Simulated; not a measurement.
Abridged output:

```
Relaxation: its limit of steps is 50 (relax.max_steps)
Pseudopotential: Ca, paw, valence charge 10
Crystal: 1 atoms, lattice volume = 40.452 Å³
Basis set: ecut = 420 eV, 793 PW (Γ), exchange–correlation on 54×50×50 points (8 copies of the dense FFT grid, shifted against one another)
Bands: 9, of which v1, the nominal top of the filled ones, is band 5 counted from 1 (4 counted from 0)
Symmetry: 4 space group operations
k-points: 2796 of 10648
Functional: x = pbesol(κ = 0.804, μ = 0.12345679012345678), c = pbesol(β = 0.046)
SCF iter   1: F=—  HF=-1793.733509 eV  |F-HF|=—  |Δ(HF+E_count)|=         —  Δρ=2.31e-3  dr2=1.83e-3  ethr=1.77e-3  ⟨swp⟩=6.1  Hψ=212515  notcnv=0
SCF iter   2: F=—  HF=-1793.732959 eV  |F-HF|=—  |Δ(HF+E_count)|=   5.50e-4  Δρ=1.05e-3  dr2=3.94e-4  ethr=1.83e-5  ⟨swp⟩=2.1  Hψ=59151  notcnv=0
SCF 1 converged in 7 iterations: F = -1793.732860 eV  dr2 = 1.20e-11
relax step   1: F+E_penalty+E_count = -1793.73286037 eV  Δ(F+E_penalty+E_count) = +0.000e0 eV  max|allowed force component| = 0.000e0 eV/Å  Δτ_max = 0.0000 Å  (7 SCF iters, accepted)
SCF converged after 7 iterations
Free energy (F): -1793.732860 eV
Internal energy: -1793.686741 eV  (E = F + TS)
E sigma→0 (E₀):  -1793.709801 eV
Entropy (-TS):   -0.046119 eV (-46.119 meV/atom)
Fermi energy:    5.194994 eV
--- Forces (eV/Å), atoms counted from 1 ---
  atom   1  Ca     0.00000000    -0.00000000     0.00000000
--- Stress (GPa, compression-positive) ---
        0.095568      -0.000000      -0.000000
       -0.000000       0.001524      -1.049545
       -0.000000      -1.049545       0.002940
  P = ⅓ Tr σ = 0.0333 GPa (0.333 kbar)
--- Relaxed structure (1 steps of the walk, 1 accepted, 0 SCFs on fresh bases) ---
  atoms:
    - { symbol: Ca, position: [0.49999999999999994, 0.49999999999999983, -6.938893903907228e-18] }
```

What was computed, and what are the main results?

Ca, 1 atom in the cell, with PBEsol (PAW, spin-orbit coupling left out). The last SCF converged to F = -1793.732860 eV, or -1793.7329 eV per atom, at a pressure of 0.03 GPa. The total energy compares only with runs of the same code, potentials and settings.

The cells carry an imposed strain or load. Stability against distortions was not tested. The cell was made from Ca (space group I4/mmm, No. 139; a cell from a computed database, its experimental status unchecked) by this change: tensor shear ε_yz = +3.25 %. This is not the structure that Ca has at room temperature and ambient pressure.

Keys are those of the program.
